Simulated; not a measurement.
**Generalised stacking-fault line: Li2O (antifluorite), {111} plane, cut in the gap of 1.34 Å between Li and Li layers, slip along 1/2<112>**

These are PBE (plane waves to 420 eV, PAW) values and carry that method's errors.

One fault in a tilted periodic cell of 18 layers (16.026 Å high, held); atoms relax along the normal alone, which with the held height raises the peaks somewhat. Slip vector 5.666 Å long. k-points: Γ-centred 9×9×2 mesh; occupations: Fermi-Dirac, 0.050 eV; spin polarisation not allowed. Scalar-relativistic, no spin-orbit coupling.

(fraction of slip, γ (mJ/m²)): (0.000, 0); (0.056, 225); (0.111, 793); (0.167, 1312); (0.222, 1623); (0.278, 1783); (0.333, 1830); (0.389, 1792); (0.444, 1700); (0.500, 1590); (0.556, 1508); (0.611, 1482); (0.667, 1487); (0.722, 1459); (0.778, 1336); (0.833, 1069); (0.889, 638); (0.944, 195)

```json
{
 "highest_fault_energy_on_the_line": "1830 mJ/m² at 0.33 of the slip",
 "first maximum (unstable fault energy)": "1830 mJ/m² at 0.33",
 "inner minima (faults that can rest on this line)": "1480 mJ/m² at 0.61",
 "steepest rise (ideal shear stress of rigid slip, from neighbouring points)": "18 GPa",
 "pressure_of_the_held_cell_at_the_peak": "3.30 GPa"
}
```
